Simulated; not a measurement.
Consider a 16-atom cell of (Ga,Zn)(As,Se) started in the zinc blende structure, site fractions Ga 0.750, Zn 0.250, As 0.750, Se 0.250, short-range order -0.11 among the nearest mixed sites (0 is random, a negative value favours unlike neighbours), space group P1 at the end. Its start:

```xyz
16
Lattice="-0.0042 5.7582 5.7579 5.7542 0.0000 5.7538 5.7556 5.7554 -0.0014" Properties=species:S:1:pos:R:3 pbc="T T T"
Ga     0.0094     0.0613     0.0472
Zn     2.7847     2.9152     0.0549
Zn     2.8311     0.0190     2.8773
Ga     5.6931     2.9727     2.9847
Ga     0.0746     2.8844     2.7779
Ga     2.9053     5.6550     2.8843
Ga     2.9679     2.9279     5.6863
Ga     5.7555     5.6141     5.7147
As     1.4611     1.4281     1.4404
As     4.3128     4.2984     1.4081
As     4.3076     1.4127     4.2964
As     7.2272     4.3167     4.3020
As     1.4149     4.3180     4.3290
Se     4.3037     7.2079     4.3282
As     4.2873     4.3412     7.2259
Se     7.1915     7.1958     7.1940
```

The mixing enthalpy is taken against the end members in the zinc blende type, relaxed in the same cell and mesh.

All values come from PBE (plane waves to 420 eV, PAW). Spin–orbit coupling is left out; PBE gaps are too small against experiment. Its k-point mesh 4×4×4, Fermi–Dirac width 0.01 eV.

| end member | weight | volume per atom (Å³) | PBE gap (eV) |
|---|---|---|---|
| GaAs | 0.750 | 23.70 | 0.16 |
| ZnSe | 0.250 | 23.56 | 1.15 |

Problem. Predict the alloy's volume, bond lengths and mixing enthalpy.

Solution. 
- volume per atom = 23.95 Å³
- As–Ga bonds (within 1.22 times the sum of covalent radii) = 2.475 Å on average, from 2.419 to 2.534 (17)
- As–Zn bonds (within 1.22 times the sum of covalent radii) = 2.435 Å on average, from 2.406 to 2.466 (7)
- Ga–Se bonds (within 1.22 times the sum of covalent radii) = 2.620 Å on average, from 2.564 to 2.672 (7)
- Se–Zn bonds (within 1.22 times the sum of covalent radii) = 2.609 Å on average, from 2.609 to 2.609 (1)
- mixing enthalpy per site of the first mixed sublattice = 144 meV
- departure of the mean lattice parameter from Vegard's line = +0.4 %
